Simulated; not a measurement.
A computed series for CdI2: response to strain

The reference is CdI$_{2}$ in the CdI2 type structure (space group P-3m1, No. 164; layered, stacked along the Cartesian z axis).

```
CELL_PARAMETERS angstrom
      4.15270     0.00000     0.00000
     -2.07635     3.59635     0.00000
      0.00000     0.00000     6.55084
ATOMIC_POSITIONS crystal
  Cd 0.00000 0.00000 0.00000
  I  0.66667 0.33333 0.26119
  I  0.33333 0.66667 0.73881
```

Cartesian axes are those of the cell as printed.

Strains are applied to the cell and any free atomic positions relax.

Level of theory: PBEsol-D3(BJ)/PAW, no SOC.

Notes on the quantities. pressure: mean of the normal stresses, compression positive; energy relative to the base: free energy F.

| variant | band gap | pressure | largest internal atomic displacement | energy relative to the base |
|---|---|---|---|---|
| base | 2.17 eV | 0.00 GPa | – | 0 meV/atom |
| uniaxial strain ε_zz = −3.00 % | 2.07 eV | 0.77 GPa | 0.032 Å | +3.5 meV/atom |
| uniaxial strain ε_zz = −2.00 % | 2.10 eV | 0.48 GPa | 0.022 Å | +1.5 meV/atom |
| uniaxial strain ε_zz = −1.50 % | 2.12 eV | 0.34 GPa | 0.017 Å | +0.8 meV/atom |
| uniaxial strain ε_zz = +0.50 % | 2.19 eV | -0.10 GPa | – | +0.1 meV/atom |
| uniaxial strain ε_zz = +1.00 % | 2.18 eV | -0.20 GPa | 0.012 Å | +0.3 meV/atom |
| uniaxial strain ε_zz = +1.50 % | 2.18 eV | -0.29 GPa | 0.018 Å | +0.7 meV/atom |
| uniaxial strain ε_zz = +2.00 % | 2.18 eV | -0.37 GPa | 0.024 Å | +1.2 meV/atom |
| uniaxial strain ε_zz = +2.50 % | 2.18 eV | -0.43 GPa | 0.031 Å | +1.9 meV/atom |
| uniaxial strain ε_zz = +3.00 % | 2.18 eV | -0.50 GPa | 0.037 Å | +2.7 meV/atom |

Spin-orbit coupling, missing from the scalar runs, can matter with I. Gaps are Kohn–Sham eigenvalue differences; semilocal functionals usually give less than the measured gap. Stability against distortions was not tested.
